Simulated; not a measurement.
The parent structure is AlN in the wurtzite structure (space group P6_3mc, No. 186; a = 3.114 Å, c = 4.983 Å).

Computed with PBEsol (PAW, no spin-orbit coupling), earlier PAW set.

Base values:

```
Quantity                            Value
----------------------------  -----------
Gap between the host's bands      4.10 eV
Gap character                 direct at Γ
```

Now apply this change: hole doping at 1.0×10^22 cm⁻³ (0.418 per cell), with a uniform compensating background at fixed cell and a 300 K Fermi–Dirac width.

Predict the new gap between the host's bands, Fermi level from band edge and gap character.

The gap between the host's bands goes up by 0.227 eV, from 4.10 eV to 4.32 eV; the Fermi level relative to the doped band's edge (positive inside the band; to 0.05 eV) is +0.45 eV; the gap character remains direct at Γ.

Charged cell with a jellium background: band edges are those of the host's band count, energies are not comparable with the neutral cell, and many-body gap narrowing is missing. Stability against distortions was not tested.
